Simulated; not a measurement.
Functionals compared on the (100) surface of LaB6 in its 1x1 cell (cut with top plane B, bottom plane B), outermost plane spacing 0.83 Å in the ideal cut (one of several cuts of this face), with 0.667 La a cell over the bulk's ratio, in the program (plane waves, PAW). The structure was relaxed with PBE; the other rows are single points on it. Cutoff 420 eV (500 eV for r2SCAN).

Model: 17-atom slab, B14La3, 10.0 Å thick at the start (thin: gaps and levels are the slab's own), 9x9x1 mesh, Fermi-Dirac 0.1 eV, dipole correction, all atoms relaxed; start symmetry kept, larger cells not searched; no spin, no spin-orbit, no U. These notes are the PBE run's.

| functional | work function of the top face (eV) | rough cost of the single point |
|---|---|---|
| PBE | 5.58 | – |
| LDA | 5.78 | roughly 40 core-seconds |
| PBEsol | 5.63 | around 40 core-seconds (rough) |
| RPBE | [?] | about 40 core-seconds (a rough figure) |
| r2SCAN | 5.73 | about 70 core-seconds (a rough figure) |

Question: What belongs in the gaps?

Answer: 
- RPBE, work function of the top face (eV): 5.49

The program is a quantum-chemistry and plane-wave code.
